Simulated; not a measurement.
SiC (model structure, started from the alpha GeTe type, Fm-3m, No. 225, 2 atoms in the cell) was calculated with PBEsol (plane waves, PAW).

Run with plane-wave cutoff 520 eV, 22×22×22 k mesh, Fermi–Dirac smearing 0.05 eV, scalar-relativistic PAW data made under PBE.

Cell (relaxed at this level):

```cif
data_CSi
_chemical_formula_sum 'Si1 C1'
_space_group_name_H-M_alt 'P 1'
_space_group_IT_number 1
_cell_length_a 2.85215
_cell_length_b 2.85215
_cell_length_c 2.85215
_cell_angle_alpha 60.000
_cell_angle_beta 60.000
_cell_angle_gamma 60.000
loop_
_space_group_symop_operation_xyz
  'x, y, z'
loop_
_atom_site_label
_atom_site_type_symbol
_atom_site_fract_x
_atom_site_fract_y
_atom_site_fract_z
_atom_site_occupancy
Si1 Si 0.75000 0.75000 0.75000 1
C1 C 0.25000 0.25000 0.25000 1
```

Problem. Give the computed bulk modulus.

Solution. 
bulk modulus: 256 GPa

The run finds no gap.

Note: the bulk modulus is −V dP/dV from two relaxed cells at ±2 % in volume; the relaxation could raise the start's symmetry but not lower it, so the cell can be a saddle point.

The computed numbers hold no vibrational or temperature effects.

Computing time: about 5 core-minutes (a rough figure).

A model structure was made by putting elements into a prototype or built by hand; it is no filed structure, need not be a known phase, and can be a saddle point held by its symmetry.
